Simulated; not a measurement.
TiF4 adsorbed on different surfaces

Level of theory: PBE-D3(BJ) (plane waves to 420 eV, PAW). Energies are static, against the free molecule and the relaxed surface, one molecule a surface cell, each from one prepared geometry; negative means bound. Cells are small and meshes coarse, so shifts of a tenth of an eV are possible. Spin was allowed only where an open shell was expected (on metallic slabs mostly not); no spin-orbit coupling or Hubbard U.

```csv
surface,adsorption energy (eV),of which D3 dispersion (eV)
Si(111):H with two OH,-0.65,-0.36
beta-cristobalite SiO2(111) with single silanols,-0.81,-0.35
"alpha-Al2O3(0001), fully hydroxylated",-1.07,-0.49
beta-cristobalite SiO2(100) with geminal silanols,-0.92,-0.37
```

Problem. By what factor does the residence time at 473 K on the strongest binder exceed that on the weakest, for equal prefactors?

Solution. Residence times go as exp(-E_ads / kT) with kT = 0.0408 eV, so the ratio is exp((1.07 - 0.65) / 0.0408) = about 10^4.5, for alpha-Al2O3(0001), fully hydroxylated over Si(111):H with two OH.

Here TiF4 is the monomer. The cristobalite slab is an idealised model of a hydroxylated silica surface, not a relaxed bulk phase.
